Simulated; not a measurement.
```yaml
crystal:
  lattice:
    - [7.99858, 0.01674, 0.01571]
    - [0.01682, 8.02048, 0.01766]
    - [0.01565, 0.01751, 7.99876]
  atoms:
    - { symbol: Ba, position: [0.99895, 0.99598, 0.99673] }
    - { symbol: Sr, position: [0.99530, 0.99175, 0.49462] }
    - { symbol: Ba, position: [0.99895, 0.49598, 0.99673] }
    - { symbol: Sr, position: [0.99530, 0.49175, 0.49462] }
    - { symbol: Ba, position: [0.49895, 0.99598, 0.99673] }
    - { symbol: Sr, position: [0.49530, 0.99175, 0.49462] }
    - { symbol: Ba, position: [0.49895, 0.49598, 0.99673] }
    - { symbol: Sr, position: [0.49530, 0.49175, 0.49462] }
    - { symbol: Ti, position: [0.24279, 0.23935, 0.24681] }
    - { symbol: Ti, position: [0.24377, 0.24038, 0.73590] }
    - { symbol: Ti, position: [0.24279, 0.73936, 0.24680] }
    - { symbol: Ti, position: [0.24377, 0.74038, 0.73590] }
    - { symbol: Ti, position: [0.74279, 0.23935, 0.24680] }
    - { symbol: Ti, position: [0.74377, 0.24038, 0.73591] }
    - { symbol: Ti, position: [0.74279, 0.73935, 0.24680] }
    - { symbol: Ti, position: [0.74378, 0.74038, 0.73590] }
    - { symbol: O, position: [0.25495, 0.25247, 0.00932] }
    - { symbol: O, position: [0.25842, 0.25641, 0.50484] }
    - { symbol: O, position: [0.25495, 0.75247, 0.00932] }
    - { symbol: O, position: [0.25839, 0.75641, 0.50484] }
    - { symbol: O, position: [0.75495, 0.25247, 0.00932] }
    - { symbol: O, position: [0.75840, 0.25641, 0.50484] }
    - { symbol: O, position: [0.75494, 0.75247, 0.00933] }
    - { symbol: O, position: [0.75843, 0.75641, 0.50484] }
    - { symbol: O, position: [0.25579, 0.00651, 0.26258] }
    - { symbol: O, position: [0.25662, 0.00698, 0.74620] }
    - { symbol: O, position: [0.25578, 0.50651, 0.26258] }
    - { symbol: O, position: [0.25662, 0.50697, 0.74620] }
    - { symbol: O, position: [0.75578, 0.00651, 0.26259] }
    - { symbol: O, position: [0.75663, 0.00698, 0.74620] }
    - { symbol: O, position: [0.75578, 0.50651, 0.26259] }
    - { symbol: O, position: [0.75662, 0.50697, 0.74620] }
    - { symbol: O, position: [0.00846, 0.25365, 0.26260] }
    - { symbol: O, position: [0.00885, 0.25459, 0.74664] }
    - { symbol: O, position: [0.00846, 0.75365, 0.26257] }
    - { symbol: O, position: [0.00886, 0.75458, 0.74666] }
    - { symbol: O, position: [0.50846, 0.25365, 0.26258] }
    - { symbol: O, position: [0.50886, 0.25459, 0.74665] }
    - { symbol: O, position: [0.50846, 0.75364, 0.26260] }
    - { symbol: O, position: [0.50886, 0.75459, 0.74663] }
```

Level of theory: PBE (plane waves to 420 eV, PAW). No spin–orbit coupling; the runs are not spin-polarised; PBE gaps are too small against experiment. Its k-point mesh 3×3×3, Fermi–Dirac width 0.01 eV.

### Question
From the relaxed cell above, work out the composition and order of the alloy, its volume and its interatomic distances. What gap does PBE give for it?

### Answer
A 40-atom cell of (Sr,Ba)TiO3 started in the perovskite structure, site fractions Sr 0.500, Ba 0.500, short-range order +0.33 in the first shell of the mixed sites (0 is random, a negative value favours unlike neighbours), with Ba and Sr in alternate layers along the third axis, space group P1 at the end.
| Property | Value |
|---|---|
| volume per atom | 12.83 Å³ |
| Ba–O bonds | 2.863 Å on average, from 2.768 to 2.973 (48) |
| O–Sr bonds | 2.804 Å on average, from 2.670 to 2.997 (48) |
| O–Ti bonds | 2.008 Å on average, from 1.855 to 2.192 (48) |
| Ba–Ti distances (neighbouring cations, not bonds) | 3.493 Å on average, from 3.422 to 3.582 (32) |
| check of the structure type | not passed: over a tenth of the atoms count other neighbours than the ideal type within 1.2 times their shortest bond (scaled by covalent radii), though each Ti keeps six O neighbours, as in a perovskite with off-centre Ti |
| PBE gap over the mesh and listed points off it | 2.40 eV |
